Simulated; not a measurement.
L1₂ (Cu3Au-type) Pt3Co was calculated with PBEsol (plane waves, PAW).

Run with plane-wave cutoff 520 eV, 14×14×14 k mesh, Fermi–Dirac smearing 0.05 eV, spin-polarised with parallel moments, scalar-relativistic PAW data made under PBE.

Energies at three volumes about the minimum:

| V (Å³/atom) | E − E_lowest (meV/atom) |
|---|---|
| 13.771 | 4.78 |
| 14.052 | 0.00 |
| 14.333 | 4.53 |

### Question
Fit a parabola by hand: where is the minimum, and what is the bulk modulus?

### Answer
Slopes: (0.00 − 4.78)/(14.052 − 13.771) = -17.011 and (4.53 − 0.00)/(14.333 − 14.052) = 16.121 meV/Å³. Curvature E″ = 2 × (16.121 − (-17.011))/(14.333 − 13.771) = 117.907 meV/Å⁶. From the middle of the first interval, the slope vanishes at V0 = 13.9115 − (-17.011)/117.907 = 14.056 Å³/atom. B = V0 E″ = 14.056 × 117.907 meV/Å³ × 0.1602 GPa per meV/Å³ = 266 GPa. The full Birch–Murnaghan fit to all volumes gives V0 = 14.050 Å³/atom and B0 = 265 GPa.
